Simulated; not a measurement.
## A computed series for Si: response to strain

Take Si in the diamond structure (space group Fd-3m, No. 227; a = 5.434 Å) as the base. Axes: x, y, z lie along the cube axes.

Strains are applied to the cell and any free atomic positions relax; under biaxial strain the out-of-plane vector relaxes too.

Method: PBEsol (PAW, no spin-orbit coupling).

```csv
"biaxial strain, plane normal [001], relaxed out of plane (%)",out-of-plane strain (%)
0,0.00
0.5,-0.40
1,-0.81
1.5,?
2,-1.62
2.5,-2.04
```

Q: Fit ε⊥ = −νε + γε² (strains in %) to the rows shown and predict the withheld row.

A: Least squares on the printed values gives ν = 0.80 (the biaxial Poisson response) and γ = -0.006 (largest residual 0.00 %); this predicts -1.21 %, and the run gives -1.21 %, in agreement.

No phonon test of stability was made.
